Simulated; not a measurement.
Data:

```xyz
10
Lattice="2.4841 1.4342 4.6654 -2.4841 1.4342 4.6654 0.0000 -2.8684 4.6654" Properties=species:S:1:pos:R:3 pbc="T T T"
V      0.0000     0.0000    11.8604
V      0.0000     0.0000     9.1341
V      0.0000     0.0000     2.1359
V      0.0000     0.0000     4.8622
O     -0.9348    -1.4342     5.8318
O      1.7094    -0.0925     5.8318
O     -0.7746     1.5266     5.8318
O      0.9348     1.4342     8.1645
O     -1.7094     0.0925     8.1645
O      0.7746    -1.5266     8.1645
```

Spin-polarised, with starting moments of sign V+ V+ V+ V+ O0 O0 O0 O0 O0 O0.

Computed with an electronic-structure code, r2SCAN, PAW, cutoff 500 eV, no spin-orbit coupling. Γ-centred 11×11×11 mesh, Fermi–Dirac width 0.05 eV.

### Question
Predict the largest site moment and band gap.

### Answer
- Largest site moment = 1.54 μB
- Band gap = zero

Other magnetic orders, which the real material may have, were not ruled out. Load acts through the strain it causes; cell and atoms are relaxed under it. No phonon test of stability was made. No Hubbard U is applied, and correlation can decide whether such a compound is a metal. The cell was made from V$_{2}$O$_{3}$ in the corundum structure (space group R-3c, No. 167; ferromagnetic) by this change: pressure 0.7 GPa.
